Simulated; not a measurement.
```xyz
2
Lattice="0.0000 2.9089 2.9089 2.9089 0.0000 2.9089 2.9089 2.9089 0.0000" Properties=species:S:1:pos:R:3 pbc="T T T"
Ag     0.0000     0.0000     0.0000
I      2.9089     2.9089     2.9089
```

A single point on AgI with a change (pressure 5 GPa), its geometry relaxed with PBEsol.

Computed with PBEsol (PAW; 420 eV plane waves; spin-orbit coupling included). k-mesh 10×10×10 (Γ-centred); smearing 0.05 eV (Fermi–Dirac).

### Question
Predict the band gap.

### Answer
Zero.

Single points use the geometry relaxed with PBEsol. The mesh was chosen for an insulator and is coarse for the gapless case. Load acts through the strain it causes; cell and atoms are relaxed under it. Stability against distortions was not tested. Competing high-pressure phases were not computed. The cell was made from AgI in the rock salt structure (space group Fm-3m, No. 225; a cell from a computed database, its experimental status unchecked) by this change: pressure 5 GPa. This is not the structure that AgI has at room temperature and ambient pressure. The zero or small gap of AgI under pressure 5 GPa can change with the level of theory.
